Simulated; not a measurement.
## Response to strain in MgF2

Consider MgF2 in the rutile structure (space group P4_2/mnm, No. 136; a = 4.698 Å, c = 3.093 Å). Axes: x, y, z lie along a, b, c of the conventional cell.

Strains are applied to the cell and any free atomic positions relax; under biaxial strain the out-of-plane vector relaxes too; under stress the whole cell relaxes.

Method: DFT with PBE, PAW potentials and a 420 eV plane-wave cutoff, no spin-orbit coupling.

Notes on the quantities. energy relative to the base: free energy F; pressure: mean of the normal stresses, compression positive.

| change | band gap | space group | energy relative to the base | pressure |
|---|---|---|---|---|
| base | 6.83 eV | P4_2/mnm (No. 136) | 0 meV/atom | 0.00 GPa |
| biaxial strain −0.51 %, plane normal [001], relaxed out of plane | 6.87 eV | P4_2/mnm (No. 136) | – | 0.59 GPa |
| isotropic strain −5.62 % | 8.08 eV | P4_2/mnm (No. 136) | +113 meV/atom | 23.30 GPa |
| isotropic strain −3.51 % | 7.58 eV | P4_2/mnm (No. 136) | +41 meV/atom | 12.46 GPa |
| uniaxial strain ε_zz = +2.60 % | 6.63 eV | P4_2/mnm (No. 136) | +4.3 meV/atom | -2.45 GPa |
| uniaxial strain ε_zz = +3.00 % | ? | P4_2/mnm (No. 136) | ? | ? |
| uniaxial stress, 0.5 GPa compression along z | 6.85 eV | P4_2/mnm (No. 136) | +0.1 meV/atom | – |
| uniaxial stress, 5 GPa compression along x | 6.95 eV | Pnnm (No. 58) | +13 meV/atom | – |
| tensor shear ε_yz = +0.47 % | 6.83 eV | P2_1/c (No. 14) | +0.2 meV/atom | 0.00 GPa |

Question: What belongs in the blanks?

Answer: 
- uniaxial strain ε_zz = +3.00 %, band gap: 6.60 eV
- uniaxial strain ε_zz = +3.00 %, energy relative to the base: +5.6 meV/atom
- uniaxial strain ε_zz = +3.00 %, pressure: -2.79 GPa

Stability under load was not tested beyond the relaxation.
